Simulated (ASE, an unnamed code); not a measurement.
A thermal frame of SrTe (rock salt), cell Sr32Te32, started from the crystal [in the CHGNet run: it stayed crystalline; mean temperature 303 K (target 300 K); density 4.61 g/cm³, volume +5 % from the start crystal's], from MD with the machine-learned potential CHGNet 0.3.0 in ASE at 300 K. These are PBE, large-core Te (plane waves, PAW; the unnamed code) values and carry that method's errors.

```
Item                                               Value
-----------------  -------------------------------------
plane-wave cutoff                                 420 eV
k-points                                          Γ only
Fermi-Dirac width                               0.026 eV
spin               not polarised; no spin-orbit coupling
```

A check of the k-sampling: on the last frame of the same run a denser mesh moved the PBE, large-core Te forces by 0.029 eV/Å rms, the static pressure by -0.31 GPa and the free energy by -32 meV/atom. Warnings of the run: datasets by core. CHGNet's forces on these frames are only 0.60 times the DFT ones, so the atoms are displaced more than DFT's own dynamics would at this temperature.

```yaml
crystal:
  lattice:
    - [13.54010, 0.00000, 0.00000]
    - [0.00000, 13.54010, 0.00000]
    - [0.00000, 0.00000, 13.54010]
  atoms:
    - { symbol: Sr, position: [0.00866, 0.02026, 0.00866] }
    - { symbol: Te, position: [0.27231, 0.99785, 0.99899] }
    - { symbol: Sr, position: [0.01281, 0.26906, 0.25894] }
    - { symbol: Te, position: [0.25743, 0.27350, 0.26332] }
    - { symbol: Sr, position: [0.26497, 0.00771, 0.24798] }
    - { symbol: Te, position: [0.02833, 0.02763, 0.25639] }
    - { symbol: Sr, position: [0.27425, 0.25140, 0.01760] }
    - { symbol: Te, position: [0.01888, 0.26192, 0.98181] }
    - { symbol: Sr, position: [0.99466, 0.03286, 0.51380] }
    - { symbol: Te, position: [0.24320, 0.01862, 0.50782] }
    - { symbol: Sr, position: [0.99580, 0.27426, 0.73933] }
    - { symbol: Te, position: [0.24349, 0.25503, 0.75119] }
    - { symbol: Sr, position: [0.22847, 0.99510, 0.74029] }
    - { symbol: Te, position: [0.98015, 0.02704, 0.77204] }
    - { symbol: Sr, position: [0.23258, 0.27811, 0.51334] }
    - { symbol: Te, position: [0.99642, 0.28164, 0.50087] }
    - { symbol: Sr, position: [0.01794, 0.49649, 0.99281] }
    - { symbol: Te, position: [0.25524, 0.50445, 0.00113] }
    - { symbol: Sr, position: [0.99139, 0.77780, 0.25506] }
    - { symbol: Te, position: [0.27447, 0.76997, 0.25347] }
    - { symbol: Sr, position: [0.27336, 0.51459, 0.24159] }
    - { symbol: Te, position: [0.99390, 0.53183, 0.26117] }
    - { symbol: Sr, position: [0.25860, 0.75201, 0.01762] }
    - { symbol: Te, position: [0.01881, 0.76905, 0.00979] }
    - { symbol: Sr, position: [0.01859, 0.53255, 0.48473] }
    - { symbol: Te, position: [0.26343, 0.52950, 0.49897] }
    - { symbol: Sr, position: [0.99659, 0.77490, 0.76148] }
    - { symbol: Te, position: [0.25739, 0.73063, 0.75646] }
    - { symbol: Sr, position: [0.24901, 0.50091, 0.75069] }
    - { symbol: Te, position: [0.00845, 0.52215, 0.74051] }
    - { symbol: Sr, position: [0.26171, 0.78053, 0.50604] }
    - { symbol: Te, position: [0.01177, 0.76620, 0.51166] }
    - { symbol: Sr, position: [0.50633, 0.00154, 0.98287] }
    - { symbol: Te, position: [0.75417, 0.00700, 0.99277] }
    - { symbol: Sr, position: [0.50105, 0.26942, 0.24140] }
    - { symbol: Te, position: [0.74475, 0.26655, 0.26240] }
    - { symbol: Sr, position: [0.74187, 0.02669, 0.24763] }
    - { symbol: Te, position: [0.49479, 0.00921, 0.24690] }
    - { symbol: Sr, position: [0.77266, 0.29162, 0.99784] }
    - { symbol: Te, position: [0.54325, 0.26695, 0.98546] }
    - { symbol: Sr, position: [0.49205, 0.01606, 0.48982] }
    - { symbol: Te, position: [0.75951, 0.02156, 0.48834] }
    - { symbol: Sr, position: [0.50015, 0.27016, 0.74394] }
    - { symbol: Te, position: [0.76557, 0.29643, 0.76114] }
    - { symbol: Sr, position: [0.74224, 0.04506, 0.74479] }
    - { symbol: Te, position: [0.50690, 0.02095, 0.74365] }
    - { symbol: Sr, position: [0.73739, 0.28580, 0.49807] }
    - { symbol: Te, position: [0.48949, 0.27618, 0.49265] }
    - { symbol: Sr, position: [0.52503, 0.50038, 0.99539] }
    - { symbol: Te, position: [0.78849, 0.51827, 0.00546] }
    - { symbol: Sr, position: [0.52232, 0.76366, 0.23318] }
    - { symbol: Te, position: [0.74953, 0.77445, 0.27789] }
    - { symbol: Sr, position: [0.73778, 0.51326, 0.25429] }
    - { symbol: Te, position: [0.50115, 0.50052, 0.23698] }
    - { symbol: Sr, position: [0.78069, 0.76045, 0.98401] }
    - { symbol: Te, position: [0.50646, 0.73958, 0.98583] }
    - { symbol: Sr, position: [0.51484, 0.51825, 0.50405] }
    - { symbol: Te, position: [0.75054, 0.53159, 0.49605] }
    - { symbol: Sr, position: [0.50380, 0.77885, 0.74674] }
    - { symbol: Te, position: [0.75940, 0.78418, 0.74078] }
    - { symbol: Sr, position: [0.76578, 0.52004, 0.73582] }
    - { symbol: Te, position: [0.50083, 0.50988, 0.73913] }
    - { symbol: Sr, position: [0.77439, 0.77476, 0.51048] }
    - { symbol: Te, position: [0.50435, 0.75750, 0.49382] }
```

Q: Give the forces on all atoms (eV/Å), the Kohn-Sham gap at the supercell's Γ point.

A: 
| atom | Fx Fy Fz |
|---|---|
| Sr1 | -0.030 -0.090 0.176 |
| Te2 | -0.529 0.415 -0.150 |
| Sr3 | -0.256 0.255 -0.290 |
| Te4 | -0.042 -0.353 -0.266 |
| Sr5 | -0.405 0.162 0.058 |
| Te6 | -0.685 -0.130 0.018 |
| Sr7 | -0.253 0.154 -0.459 |
| Te8 | 0.053 -0.162 0.690 |
| Sr9 | 0.177 -0.265 -0.231 |
| Te10 | 0.159 0.262 -0.308 |
| Sr11 | 0.485 0.010 0.229 |
| Te12 | 0.320 -0.175 0.294 |
| Sr13 | 0.293 0.206 0.671 |
| Te14 | 0.631 -0.214 -0.708 |
| Sr15 | 0.677 0.052 -0.240 |
| Te16 | -0.276 -0.180 -0.146 |
| Sr17 | 0.318 0.545 0.159 |
| Te18 | 0.437 -0.188 -0.010 |
| Sr19 | 0.325 -0.072 0.114 |
| Te20 | -0.324 -0.335 0.227 |
| Sr21 | -0.848 0.341 0.447 |
| Te22 | 0.158 -0.405 -1.017 |
| Sr23 | 0.167 -0.013 -0.501 |
| Te24 | -0.183 -0.057 -0.114 |
| Sr25 | -0.009 -0.266 0.767 |
| Te26 | -0.159 -0.355 -0.122 |
| Sr27 | 0.476 -0.223 -0.183 |
| Te28 | -0.130 1.439 0.001 |
| Sr29 | 0.267 -0.184 -0.125 |
| Te30 | -0.185 0.040 0.193 |
| Sr31 | -0.078 -0.673 -0.083 |
| Te32 | 0.158 0.667 -0.099 |
| Sr33 | 0.407 0.039 0.355 |
| Te34 | 0.122 0.148 0.345 |
| Sr35 | 0.130 -0.601 0.160 |
| Te36 | 0.401 0.175 -0.489 |
| Sr37 | 0.165 -0.272 -0.246 |
| Te38 | 0.696 0.338 -0.229 |
| Sr39 | 0.325 -0.950 0.377 |
| Te40 | -1.057 -0.610 0.302 |
| Sr41 | 0.290 -0.004 0.224 |
| Te42 | -0.418 0.300 0.453 |
| Sr43 | -0.152 0.013 -0.115 |
| Te44 | -0.698 -1.064 -0.547 |
| Sr45 | 0.210 -0.262 0.011 |
| Te46 | -0.433 0.051 -0.234 |
| Sr47 | 0.193 -0.255 0.261 |
| Te48 | 0.237 -0.472 0.102 |
| Sr49 | -0.221 0.405 -0.420 |
| Te50 | -0.942 0.575 -0.032 |
| Sr51 | -0.531 -0.070 0.211 |
| Te52 | 0.369 -0.033 -0.866 |
| Sr53 | 0.688 0.242 -0.081 |
| Te54 | 0.488 0.657 0.143 |
| Sr55 | -0.536 0.228 0.253 |
| Te56 | 0.377 0.520 0.263 |
| Sr57 | -0.591 0.120 -0.206 |
| Te58 | 0.393 -0.302 0.022 |
| Sr59 | 0.001 -0.548 -0.263 |
| Te60 | -0.306 -0.260 0.647 |
| Sr61 | -0.286 0.842 0.187 |
| Te62 | 0.292 0.185 0.516 |
| Sr63 | -0.497 0.071 -0.200 |
| Te64 | 0.174 0.584 0.105 |
* **Kohn-Sham gap at the supercell's Γ point**: 1.71 eV
